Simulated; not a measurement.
**Effect of Be → Mg on BeSe**

Take BeSe in the zinc blende structure (space group F-43m, No. 216; a = 5.178 Å) as the base.

Perturbation: full substitution Be → Mg, then cell and atoms are relaxed.

Calculations: DFT with PBE, PAW potentials and a 420 eV plane-wave cutoff, scalar-relativistic without spin-orbit coupling. Γ-centred 10×10×10 mesh, Fermi–Dirac width 0.05 eV, for the changed cell.

The volume per atom grows by 9.58 Å³ to 26.93 Å³ and the lattice parameter a goes up by 0.817 Å (5.178 Å → 5.995 Å). The space group is still F-43m (No. 216) and the shortest interatomic distance grows by 0.354 Å, from 2.242 Å to 2.596 Å. The band gap decreases by 0.13 eV, from 2.67 eV to 2.54 eV and the gap character changes from indirect, Γ → X to direct at Γ. The width of the top valence band decreases by 1.86 eV to 1.34 eV and the electron mass goes from 0.90 mₑ along k, 0.27 mₑ across (at X) to 0.19 mₑ (at Γ). The hole mass (degenerate bands, along [100]) goes from 0.24, 0.48, 0.48 mₑ (at Γ) to 0.23, 1.2, 1.2 mₑ (at Γ).

Final structure:

```yaml
crystal:
  lattice:
    - [0.00000, 2.99748, 2.99748]
    - [2.99748, 0.00000, 2.99748]
    - [2.99748, 2.99748, 0.00000]
  atoms:
    - { symbol: Se, position: [0.75000, 0.75000, 0.75000] }
    - { symbol: Mg, position: [0.00000, 0.00000, 0.00000] }
```

Cost of the whole job for the changed cell (relaxation, final SCF and bands): very roughly 40 core-seconds.

Effective masses come from finite differences of ±0.01 Å⁻¹. Along k means along the line from Γ to the band edge. Stability against distortions was not tested. For MgSe in this form, whether it has been made was not checked. This is not the structure that MgSe has at room temperature and ambient pressure.
